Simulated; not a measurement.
## Sn: element substitutions

Take Sn (space group I4_1/amd, No. 141; a = 5.833 Å, c = 3.158 Å) as the base.

Each row replaces one element on all its sites; cell and atoms are relaxed.

Levels (PAW): PBEsol (420 eV, no spin-orbit coupling); r2SCAN (500 eV, scalar-relativistic without spin-orbit coupling).

Pressures by level, all at the geometries relaxed with PBEsol:

```json
[
 {"case": "base", "PBEsol": "0.0 GPa", "r2SCAN": "1.5 GPa"},
 {"case": "Sn → C", "PBEsol": "0.0 GPa", "r2SCAN": "2.5 GPa"},
 {"case": "Sn → Cd", "PBEsol": "0.0 GPa", "r2SCAN": "1.8 GPa"},
 {"case": "Sn → V", "PBEsol": "0.0 GPa", "r2SCAN": "4.0 GPa"}
]
```

Single points use the geometry relaxed with PBEsol. Their cutoffs differ, which shifts pressures a little. Stability against distortions was not tested. As relaxed here, Cd and V are hypothetical phases, not in the database extracts checked. Seeded moments were not kept for Sn → V. The final runs are not spin-polarised. C (to Fd-3m) changed shape or symmetry markedly on relaxing and may have left the parent's structure type.
